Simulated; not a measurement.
We consider BN (model structure, from the rocksalt type, Fm-3m, No. 225), described by PBE0 form with 20 % exact exchange (PAW).

Numerical settings: plane-wave cutoff 460 eV, 12×12×12 k mesh, Fermi–Dirac smearing 0.01 eV, scalar-relativistic PAW data made under PBE.

Cell (relaxed with PBEsol):

```
BN
1.0
    0.00000     1.74129     1.74129
    1.74129     0.00000     1.74129
    1.74129     1.74129     0.00000
N B
1 1
Cartesian
  0.00000   0.00000   0.00000
  1.74129   1.74129   1.74129
```

What does this level give for the band gap, smallest direct gap on the k points sampled and Γ–Γ gap?


- band gap: 2.63 eV (on the SCF k mesh) (indirect)
- smallest direct gap on the k points sampled: 7.58 eV
- Γ–Γ gap: 12.35 eV

Note: the cell keeps the symmetry of its start, so it can be a saddle point; cell and atoms aren't relaxed at this level (pressure -2.9 GPa).

The computed numbers hold no vibrational or temperature effects.

Cost on a shared machine: very roughly 70 core-seconds.

A model structure was made by putting elements into a prototype or built by hand; it is no filed structure, need not be a known phase, and can be a saddle point held by its symmetry.
